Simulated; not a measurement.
Base system: SiC in the zinc blende structure (space group F-43m, No. 216).

```xyz
2
Lattice="0.0000 2.1784 2.1784 2.1784 0.0000 2.1784 2.1784 2.1784 0.0000" Properties=species:S:1:pos:R:3 pbc="T T T"
Si     0.0000     0.0000     0.0000
C      1.0892     1.0892     1.0892
```

Cartesian axes are those of the cell as printed.

Level of theory: DFT with PBEsol, PAW potentials and a 420 eV plane-wave cutoff, spin-orbit coupling left out.

Before the change:

The electron mass comes out as 0.62 mₑ along k, 0.22 mₑ across (at X) and the smallest direct gap comes out as 4.45 eV. The valence-band top at Γ is 0.00, 0.00, 0.00 eV and the valley order comes out as X along ⟨100⟩ 1.24 eV.

One thing is altered: uniaxial strain ε_zz = +2.50 %, all other strain components held at zero; the atoms relax in the strained cell.

Problem. Predict the new electron mass.

Solution. The electron mass changes from 0.62 mₑ along k, 0.22 mₑ across (at X) to 0.66 mₑ along k, 0.23 mₑ across (at X).

Problem. How does this affect the smallest direct gap?

Solution. The smallest direct gap shrinks by 0.05 eV (4.45 eV → 4.40 eV).

Problem. Predict the new valence-band top at Γ.

Solution. The valence-band top at Γ (three highest levels, from the VBM) becomes 0.00, 0.00, -0.17 eV (base: 0.00, 0.00, 0.00 eV).

Problem. What does the calculation give for the valley order after the change?

Solution. The valley order (the lowest conduction-band minima on the path, energy above the VBM, named in the base's zone) becomes X along [010] 1.14 eV; X along [001] 1.36 eV (base: X along ⟨100⟩ 1.24 eV).

Masses are band curvatures over ±0.01 Å⁻¹ around the edge. Along k means along the line from Γ to the band edge. No phonon test of stability was made.
